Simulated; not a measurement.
Take K3Sb (space group P6_3/mmc, No. 194; a = 6.015 Å, c = 10.677 Å) as the base. Axes: x lies along a and z along c of the hexagonal cell.

The values are results of an electronic-structure code, PBEsol, PAW, cutoff 420 eV, scalar-relativistic without spin-orbit coupling, not measurements.

For the base:

The electron mass comes out as 0.091 mₑ along c, 0.13 mₑ across (at Γ), the gap character is indirect, M → Γ and the width of the top valence band comes out as 0.30 eV. The band gap is 0.43 eV.

One thing is altered: the cell is stretched by 1.50 % along z with no lateral relaxation; the atoms relax in the strained cell.

Q: Predict the new electron mass.

A: The electron mass becomes 0.089 mₑ along z, 0.12 mₑ across (at Γ) (base: 0.091 mₑ along c, 0.13 mₑ across (at Γ)).

Q: What does the calculation give for the gap character after the change?

A: The gap character remains indirect, M → Γ.

Q: Predict the new width of the top valence band.

A: The width of the top valence band hardly moves (0.30 eV against 0.32 eV).

Q: How does this affect the band gap?

A: The band gap shrinks by 0.042 eV to 0.38 eV.

Q: Predict the new energy relative to the base.

A: The energy goes up by 0.8 meV/atom.

Spin-orbit coupling, missing from the scalar runs, can matter with Sb. Masses are band curvatures over ±0.01 Å⁻¹ around the edge. No phonon test of stability was made.
